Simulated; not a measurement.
BaTiO₃ under a change: holes 7.0×10^21 cm⁻³

Take BaTiO$_{3}$ in the cubic perovskite structure (space group Pm-3m, No. 221; a = 4.019 Å) as the base.

Now apply this change: 0.454 holes added to each cell, a density of 7.0×10^21 cm⁻³, with a uniform compensating background at fixed cell and a 300 K Fermi–Dirac width.

Calculations: unnamed code, PBE, PAW, cutoff 420 eV, spin-orbit coupling left out. Settings: 12×12×12 k-points, 0.0259 eV Fermi–Dirac smearing.

```csv
quantity,base,changed,shift
gap between the host's bands,1.78 eV,1.97 eV,+0.18 eV
gap character,"indirect, R → Γ","indirect, R → Γ",–
Fermi level relative to the doped band's edge (positive inside the band; to 0.05 eV),–,+0.20 eV,–
```

Carriers are added with a uniform compensating background; total energy and stress of such cells depend on the potential's zero and are not compared. Relaxations can't break the symmetry they start with, and stability was not tested. Run without spin polarisation: BaTiO3.
